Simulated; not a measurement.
An input (r2SCAN, without spin-orbit coupling):

Input:
```yaml
crystal:
  lattice:
    - [4.5731076051, 0, 0]
    - [0, 5.573900094, 0]
    - [0, 0, 3.3250390213]
  atoms:
    - { symbol: Fe, position: [0, 0, 0] }
    - { symbol: Fe, position: [0.5, 0.5, 0.5] }
    - { symbol: S, position: [0.2009581215, 0.3778287425, 0] }
    - { symbol: S, position: [0.7009581215, 0.1221712575, 0.5] }
    - { symbol: S, position: [0.2990418785, 0.8778287425, 0.5] }
    - { symbol: S, position: [0.7990418785, 0.6221712575, 0] }
basis: { ecutwfc: 500, ecutrho_ratio: 4, xc_grid: 4, fft_grid_basis: typed }
kpoints: { mp_grid: { grid: [8, 6, 10] } }
hamiltonian:
  xc: r2scan
  dispersion: none
  pseudopotentials: { kind: paw }
scf: { occupations: { method: fermi_dirac, width: 0.05 } }
relax: { f_tol: 0.005, max_steps: 50, cell: { stress_tol: 0.01, fix: [a, b, gamma] } }
output: { forces: true, stress: true }
checkpoint: { write: state.ck, write_every: 1000 }
```

Which symmetry and how many k-points will the program report, and about how many plane waves at Γ?

Space group Pnnm (ITA 58) with 8 operations, k-points 120 of 480, and 2149 plane waves at Γ.

And the final pressure?

-6.81 GPa (compression positive).

The cells carry an imposed strain or load. Stability against distortions was not tested. The final runs are not spin-polarised. The cell was made from FeS2 (space group Pnnm, No. 58; non-magnetic) by this change: biaxial strain +3.21 %, plane normal [001], relaxed out of plane.
